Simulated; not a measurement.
This concerns the energy of the reaction as written. Reaction: 4 cell B → cell A + 2 Ge (diamond). A negative value means that the right-hand side lies lower.

Cell A: a periodic stack of composition Ni20Ge106, 5.67 g/cm³, strained in plane, with a, b and their angle held at those of Ge (diamond, Fd-3m); spin state with PBE: no moments, k-point mesh 5×5×1.
```yaml
crystal:
  lattice:
    - [8.14771, 0.00000, -0.00227]
    - [0.00000, 8.14771, 0.00227]
    - [-0.01126, 0.01126, 39.16090]
  atoms:
    - { symbol: Ni, position: [0.00051, 0.00265, 0.00004] }
    - { symbol: Ge, position: [0.24972, 0.00402, 0.03196] }
    - { symbol: Ge, position: [0.99967, 0.24973, 0.03310] }
    - { symbol: Ni, position: [0.25268, 0.24994, 0.07144] }
    - { symbol: Ge, position: [0.00039, 0.24974, 0.10555] }
    - { symbol: Ge, position: [0.24977, 0.99886, 0.10578] }
    - { symbol: Ni, position: [0.00266, 0.00266, 0.14286] }
    - { symbol: Ge, position: [0.24974, 0.00039, 0.18017] }
    - { symbol: Ge, position: [0.99886, 0.24977, 0.17994] }
    - { symbol: Ni, position: [0.24994, 0.25268, 0.21428] }
    - { symbol: Ge, position: [0.00402, 0.24972, 0.25375] }
    - { symbol: Ge, position: [0.24973, 0.99967, 0.25261] }
    - { symbol: Ni, position: [0.00265, 0.00051, 0.28567] }
    - { symbol: Ge, position: [0.24864, 0.20271, 0.34188] }
    - { symbol: Ge, position: [0.01617, 0.24641, 0.38525] }
    - { symbol: Ge, position: [0.00033, 0.00031, 0.42303] }
    - { symbol: Ge, position: [0.24963, 0.00032, 0.45982] }
    - { symbol: Ge, position: [0.24967, 0.25014, 0.49633] }
    - { symbol: Ge, position: [0.99837, 0.25126, 0.53248] }
    - { symbol: Ge, position: [0.99830, 0.00033, 0.56905] }
    - { symbol: Ge, position: [0.24965, 0.00036, 0.60567] }
    - { symbol: Ge, position: [0.24947, 0.24947, 0.64286] }
    - { symbol: Ge, position: [0.00036, 0.24965, 0.68005] }
    - { symbol: Ge, position: [0.00033, 0.99830, 0.71666] }
    - { symbol: Ge, position: [0.25126, 0.99837, 0.75324] }
    - { symbol: Ge, position: [0.25014, 0.24967, 0.78938] }
    - { symbol: Ge, position: [0.00032, 0.24963, 0.82589] }
    - { symbol: Ge, position: [0.00031, 0.00033, 0.86269] }
    - { symbol: Ge, position: [0.24641, 0.01617, 0.90047] }
    - { symbol: Ge, position: [0.20271, 0.24864, 0.94384] }
    - { symbol: Ni, position: [0.99955, 0.49808, 0.00049] }
    - { symbol: Ge, position: [0.24975, 0.49649, 0.03179] }
    - { symbol: Ge, position: [0.99987, 0.75064, 0.03399] }
    - { symbol: Ni, position: [0.24678, 0.75004, 0.06986] }
    - { symbol: Ge, position: [0.00013, 0.75086, 0.10729] }
    - { symbol: Ge, position: [0.24974, 0.50091, 0.10569] }
    - { symbol: Ni, position: [0.99798, 0.49765, 0.14228] }
    - { symbol: Ge, position: [0.24960, 0.50019, 0.17771] }
    - { symbol: Ge, position: [0.99906, 0.75023, 0.17982] }
    - { symbol: Ni, position: [0.24814, 0.74757, 0.21420] }
    - { symbol: Ge, position: [0.00411, 0.75009, 0.25426] }
    - { symbol: Ge, position: [0.24942, 0.50000, 0.25047] }
    - { symbol: Ni, position: [0.99969, 0.49908, 0.28525] }
    - { symbol: Ge, position: [0.25183, 0.50059, 0.31863] }
    - { symbol: Ge, position: [0.24855, 0.79819, 0.34188] }
    - { symbol: Ge, position: [0.01574, 0.75447, 0.38518] }
    - { symbol: Ge, position: [0.00686, 0.50041, 0.42138] }
    - { symbol: Ge, position: [0.24965, 0.50043, 0.45985] }
    - { symbol: Ge, position: [0.24985, 0.75044, 0.49639] }
    - { symbol: Ge, position: [0.99844, 0.74920, 0.53255] }
    - { symbol: Ge, position: [0.99923, 0.49996, 0.56947] }
    - { symbol: Ge, position: [0.24965, 0.49977, 0.60611] }
    - { symbol: Ge, position: [0.24984, 0.75048, 0.64258] }
    - { symbol: Ge, position: [0.00035, 0.75015, 0.67947] }
    - { symbol: Ge, position: [0.00043, 0.50131, 0.71655] }
    - { symbol: Ge, position: [0.25124, 0.50104, 0.75318] }
    - { symbol: Ge, position: [0.25283, 0.74952, 0.79060] }
    - { symbol: Ge, position: [0.00028, 0.74940, 0.82649] }
    - { symbol: Ge, position: [0.00058, 0.49847, 0.86277] }
    - { symbol: Ge, position: [0.24653, 0.48290, 0.90069] }
    - { symbol: Ge, position: [0.24979, 0.75003, 0.93193] }
    - { symbol: Ge, position: [0.00048, 0.74968, 0.96750] }
    - { symbol: Ni, position: [0.49908, 0.99969, 0.00047] }
    - { symbol: Ge, position: [0.75009, 0.00411, 0.03145] }
    - { symbol: Ge, position: [0.50000, 0.24942, 0.03525] }
    - { symbol: Ni, position: [0.74757, 0.24814, 0.07151] }
    - { symbol: Ge, position: [0.50019, 0.24960, 0.10800] }
    - { symbol: Ge, position: [0.75023, 0.99906, 0.10590] }
    - { symbol: Ni, position: [0.49765, 0.99798, 0.14344] }
    - { symbol: Ge, position: [0.75086, 0.00013, 0.17842] }
    - { symbol: Ge, position: [0.50091, 0.24974, 0.18002] }
    - { symbol: Ni, position: [0.75004, 0.24678, 0.21586] }
    - { symbol: Ge, position: [0.49649, 0.24975, 0.25392] }
    - { symbol: Ge, position: [0.75064, 0.99987, 0.25172] }
    - { symbol: Ni, position: [0.49808, 0.99955, 0.28523] }
    - { symbol: Ge, position: [0.74968, 0.00048, 0.31821] }
    - { symbol: Ge, position: [0.75003, 0.24979, 0.35379] }
    - { symbol: Ge, position: [0.48290, 0.24653, 0.38503] }
    - { symbol: Ge, position: [0.49847, 0.00058, 0.42295] }
    - { symbol: Ge, position: [0.74940, 0.00028, 0.45923] }
    - { symbol: Ge, position: [0.74952, 0.25283, 0.49511] }
    - { symbol: Ge, position: [0.50104, 0.25124, 0.53253] }
    - { symbol: Ge, position: [0.50131, 0.00043, 0.56916] }
    - { symbol: Ge, position: [0.75015, 0.00035, 0.60625] }
    - { symbol: Ge, position: [0.75048, 0.24984, 0.64313] }
    - { symbol: Ge, position: [0.49977, 0.24965, 0.67961] }
    - { symbol: Ge, position: [0.49996, 0.99923, 0.71624] }
    - { symbol: Ge, position: [0.74920, 0.99844, 0.75316] }
    - { symbol: Ge, position: [0.75044, 0.24985, 0.78932] }
    - { symbol: Ge, position: [0.50043, 0.24965, 0.82587] }
    - { symbol: Ge, position: [0.50041, 0.00686, 0.86434] }
    - { symbol: Ge, position: [0.75447, 0.01574, 0.90053] }
    - { symbol: Ge, position: [0.79819, 0.24855, 0.94383] }
    - { symbol: Ge, position: [0.50059, 0.25183, 0.96709] }
    - { symbol: Ni, position: [0.50039, 0.50021, 0.00102] }
    - { symbol: Ge, position: [0.75023, 0.49635, 0.03224] }
    - { symbol: Ge, position: [0.49974, 0.75035, 0.03527] }
    - { symbol: Ni, position: [0.75293, 0.75248, 0.06992] }
    - { symbol: Ge, position: [0.49986, 0.75067, 0.10706] }
    - { symbol: Ge, position: [0.75010, 0.50115, 0.10526] }
    - { symbol: Ni, position: [0.50207, 0.50207, 0.14286] }
    - { symbol: Ge, position: [0.75067, 0.49986, 0.17866] }
    - { symbol: Ge, position: [0.50115, 0.75010, 0.18046] }
    - { symbol: Ni, position: [0.75248, 0.75293, 0.21579] }
    - { symbol: Ge, position: [0.49635, 0.75023, 0.25347] }
    - { symbol: Ge, position: [0.75035, 0.49974, 0.25045] }
    - { symbol: Ni, position: [0.50021, 0.50039, 0.28469] }
    - { symbol: Ge, position: [0.74855, 0.50071, 0.31817] }
    - { symbol: Ge, position: [0.74917, 0.75125, 0.35383] }
    - { symbol: Ge, position: [0.48248, 0.75481, 0.38510] }
    - { symbol: Ge, position: [0.49184, 0.50052, 0.42125] }
    - { symbol: Ge, position: [0.74931, 0.50046, 0.45693] }
    - { symbol: Ge, position: [0.74950, 0.74773, 0.49518] }
    - { symbol: Ge, position: [0.50109, 0.74916, 0.53266] }
    - { symbol: Ge, position: [0.50040, 0.49979, 0.56958] }
    - { symbol: Ge, position: [0.75016, 0.49976, 0.60636] }
    - { symbol: Ge, position: [0.75010, 0.75010, 0.64286] }
    - { symbol: Ge, position: [0.49976, 0.75016, 0.67935] }
    - { symbol: Ge, position: [0.49979, 0.50040, 0.71613] }
    - { symbol: Ge, position: [0.74916, 0.50109, 0.75305] }
    - { symbol: Ge, position: [0.74773, 0.74950, 0.79053] }
    - { symbol: Ge, position: [0.50046, 0.74931, 0.82878] }
    - { symbol: Ge, position: [0.50052, 0.49184, 0.86446] }
    - { symbol: Ge, position: [0.75481, 0.48248, 0.90061] }
    - { symbol: Ge, position: [0.75125, 0.74917, 0.93188] }
    - { symbol: Ge, position: [0.50071, 0.74855, 0.96755] }
```

Cell B: a periodic stack of composition Ni5Ge27, 5.67 g/cm³, strained in plane, with a, b and their angle held at those of Ge (diamond, Fd-3m); spin state with PBE: no moments, k-point mesh 9×9×1.
```yaml
crystal:
  lattice:
    - [4.07385, 0.00000, 0.00000]
    - [0.00000, 4.07385, 0.00000]
    - [0.00000, 0.00000, 39.78758]
  atoms:
    - { symbol: Ni, position: [0.00000, 0.00000, 0.00247] }
    - { symbol: Ge, position: [0.50000, 0.00000, 0.03306] }
    - { symbol: Ge, position: [0.00000, 0.50000, 0.03659] }
    - { symbol: Ni, position: [0.50000, 0.50000, 0.07179] }
    - { symbol: Ge, position: [0.00000, 0.50000, 0.10764] }
    - { symbol: Ge, position: [0.50000, 0.00000, 0.10613] }
    - { symbol: Ni, position: [0.00000, 0.00000, 0.14286] }
    - { symbol: Ge, position: [0.50000, 0.00000, 0.17807] }
    - { symbol: Ge, position: [0.00000, 0.50000, 0.17958] }
    - { symbol: Ni, position: [0.50000, 0.50000, 0.21392] }
    - { symbol: Ge, position: [0.00000, 0.50000, 0.25266] }
    - { symbol: Ge, position: [0.50000, 0.00000, 0.24912] }
    - { symbol: Ni, position: [0.00000, 0.00000, 0.28324] }
    - { symbol: Ge, position: [0.50000, 0.00000, 0.31726] }
    - { symbol: Ge, position: [0.50000, 0.50000, 0.35314] }
    - { symbol: Ge, position: [0.00000, 0.50000, 0.38948] }
    - { symbol: Ge, position: [0.00000, 0.00000, 0.42578] }
    - { symbol: Ge, position: [0.50000, 0.00000, 0.46195] }
    - { symbol: Ge, position: [0.50000, 0.50000, 0.49817] }
    - { symbol: Ge, position: [0.00000, 0.50000, 0.53433] }
    - { symbol: Ge, position: [0.00000, 0.00000, 0.57052] }
    - { symbol: Ge, position: [0.50000, 0.00000, 0.60669] }
    - { symbol: Ge, position: [0.50000, 0.50000, 0.64286] }
    - { symbol: Ge, position: [0.00000, 0.50000, 0.67902] }
    - { symbol: Ge, position: [0.00000, 0.00000, 0.71519] }
    - { symbol: Ge, position: [0.50000, 0.00000, 0.75138] }
    - { symbol: Ge, position: [0.50000, 0.50000, 0.78755] }
    - { symbol: Ge, position: [0.00000, 0.50000, 0.82376] }
    - { symbol: Ge, position: [0.00000, 0.00000, 0.85993] }
    - { symbol: Ge, position: [0.50000, 0.00000, 0.89623] }
    - { symbol: Ge, position: [0.50000, 0.50000, 0.93257] }
    - { symbol: Ge, position: [0.00000, 0.50000, 0.96846] }
```

Reference: Ge (diamond, Fd-3m), 2 atoms in the cell, the relaxed perfect crystal repeated, atoms not moved again, k-point mesh 9×9×13 on the run's own vectors.

All numbers come from an electronic-structure code, plane waves with PAW, the program's default PAW set, cutoff 420 eV, 500 eV for r2SCAN. The structures are at rest with PBE, within the held lattices; other levels are single points on them. Neutral cells; Fermi-Dirac smearing of at most 0.10 eV in the solids, energies taken to zero width. The lattices are those relaxed with PBE or held as stated, so at other levels the solids can be strained, which adds to the spread. Larger cells are relaxed from a start prepared with the learned potential CHGNet, on a coarser mesh till forces fall under 0.03 eV/Å, which some starts already meet. A dispersion term (D3(BJ), or D4 for r2SCAN) was computed beside these levels and is taken off wherever the name lacks it. The PAW files were made for PBE and serve at the other functionals too. Space groups of crystals are read within 0.01 Å. Nuclei at rest; no vibrational terms. Cells are local rest points, mostly with their start's symmetry. Values are for these cell sizes. The cells' k-point meshes differ in density, so the last digit is unsettled. Cell A has symmetry C2 within 0.02 Å and got no random move, so less symmetric positions, which may lie lower, weren't tried. Cell B has symmetry P-4m2 within 0.02 Å and got no random move, so less symmetric positions, which may lie lower, weren't tried.

**Question.** What is the computed value (PBE)?

**Answer.** 3.16 eV, for 4 cell B → cell A + 2 Ge (diamond).

**Question.** What do the other levels give, and how wide is the spread?

**Answer.** 
```tsv
Level	value (eV)	less PBE
r2SCAN	3.75	0.59
```

The levels shown span 0.59 eV, from PBE (3.16) to r2SCAN (3.75).
